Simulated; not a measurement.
Start of a relaxation of (SrZrO3)4/(KNbO3)6 cubic perovskite (001) superlattice on KNbO3 (SrZrO3 and KNbO3 held in this type, which need not be the stable form; untilted, as the cell's symmetry holds it, where a distortion can lie lower):

```
CELL_PARAMETERS angstrom
      4.02643     0.00000     0.00000
      0.00000     4.02643     0.00000
      0.00000     0.00000    41.00612
ATOMIC_POSITIONS crystal
  Sr 0.00000 0.00000 0.00000
  O  0.50000 0.50000 0.00000
  Zr 0.50000 0.50000 0.05136
  O  0.50000 0.00000 0.05136
  O  0.00000 0.50000 0.05136
  Sr 0.00000 0.00000 0.10271
  O  0.50000 0.50000 0.10271
  Zr 0.50000 0.50000 0.15407
  O  0.50000 0.00000 0.15407
  O  0.00000 0.50000 0.15407
  Sr 0.00000 0.00000 0.20543
  O  0.50000 0.50000 0.20543
  Zr 0.50000 0.50000 0.25678
  O  0.50000 0.00000 0.25678
  O  0.00000 0.50000 0.25678
  Sr 0.00000 0.00000 0.30814
  O  0.50000 0.50000 0.30814
  Zr 0.50000 0.50000 0.35950
  O  0.50000 0.00000 0.35950
  O  0.00000 0.50000 0.35950
  K  0.00000 0.00000 0.40972
  O  0.50000 0.50000 0.40972
  Nb 0.50000 0.50000 0.45882
  O  0.50000 0.00000 0.45882
  O  0.00000 0.50000 0.45882
  K  0.00000 0.00000 0.50791
  O  0.50000 0.50000 0.50791
  Nb 0.50000 0.50000 0.55701
  O  0.50000 0.00000 0.55701
  O  0.00000 0.50000 0.55701
  K  0.00000 0.00000 0.60611
  O  0.50000 0.50000 0.60611
  Nb 0.50000 0.50000 0.65520
  O  0.50000 0.00000 0.65520
  O  0.00000 0.50000 0.65520
  K  0.00000 0.00000 0.70430
  O  0.50000 0.50000 0.70430
  Nb 0.50000 0.50000 0.75339
  O  0.50000 0.00000 0.75339
  O  0.00000 0.50000 0.75339
  K  0.00000 0.00000 0.80249
  O  0.50000 0.50000 0.80249
  Nb 0.50000 0.50000 0.85158
  O  0.50000 0.00000 0.85158
  O  0.00000 0.50000 0.85158
  K  0.00000 0.00000 0.90068
  O  0.50000 0.50000 0.90068
  Nb 0.50000 0.50000 0.94977
  O  0.50000 0.00000 0.94977
  O  0.00000 0.50000 0.94977
```

Level of theory: PBE (plane waves to 420 eV, PAW). No spin–orbit coupling; the runs are not spin-polarised. Its k-point mesh 9×9×1, Fermi–Dirac width 0.05 eV.

Held fixed: cell quantities a, b, angles; free forces relaxed under 0.02 eV/Å.

Task: What does it relax into, and how much energy is released?

Result: The energy falls by 2.013 eV, and the end has space group P4mm, which the start had and the run cannot lower.

```
CELL_PARAMETERS angstrom
      4.02643     0.00000     0.00000
      0.00000     4.02643     0.00000
      0.00000     0.00000    42.41533
ATOMIC_POSITIONS crystal
  Sr 0.00000 0.00000 0.99962
  O  0.50000 0.50000 0.98994
  Zr 0.50000 0.50000 0.04890
  O  0.50000 0.00000 0.03818
  O  0.00000 0.50000 0.03818
  Sr 0.00000 0.00000 0.10829
  O  0.50000 0.50000 0.09532
  Zr 0.50000 0.50000 0.15593
  O  0.50000 0.00000 0.14570
  O  0.00000 0.50000 0.14570
  Sr 0.00000 0.00000 0.21529
  O  0.50000 0.50000 0.20235
  Zr 0.50000 0.50000 0.26297
  O  0.50000 0.00000 0.25273
  O  0.00000 0.50000 0.25273
  Sr 0.00000 0.00000 0.32209
  O  0.50000 0.50000 0.30936
  Zr 0.50000 0.50000 0.36983
  O  0.50000 0.00000 0.35934
  O  0.00000 0.50000 0.35934
  K  0.00000 0.00000 0.41937
  O  0.50000 0.50000 0.41668
  Nb 0.50000 0.50000 0.46681
  O  0.50000 0.00000 0.46474
  O  0.00000 0.50000 0.46474
  K  0.00000 0.00000 0.51368
  O  0.50000 0.50000 0.51209
  Nb 0.50000 0.50000 0.56263
  O  0.50000 0.00000 0.56039
  O  0.00000 0.50000 0.56039
  K  0.00000 0.00000 0.60918
  O  0.50000 0.50000 0.60778
  Nb 0.50000 0.50000 0.65834
  O  0.50000 0.00000 0.65608
  O  0.00000 0.50000 0.65608
  K  0.00000 0.00000 0.70486
  O  0.50000 0.50000 0.70348
  Nb 0.50000 0.50000 0.75404
  O  0.50000 0.00000 0.75178
  O  0.00000 0.50000 0.75178
  K  0.00000 0.00000 0.80056
  O  0.50000 0.50000 0.79918
  Nb 0.50000 0.50000 0.84978
  O  0.50000 0.00000 0.84755
  O  0.00000 0.50000 0.84755
  K  0.00000 0.00000 0.89637
  O  0.50000 0.50000 0.89489
  Nb 0.50000 0.50000 0.94596
  O  0.50000 0.00000 0.94444
  O  0.00000 0.50000 0.94444
```
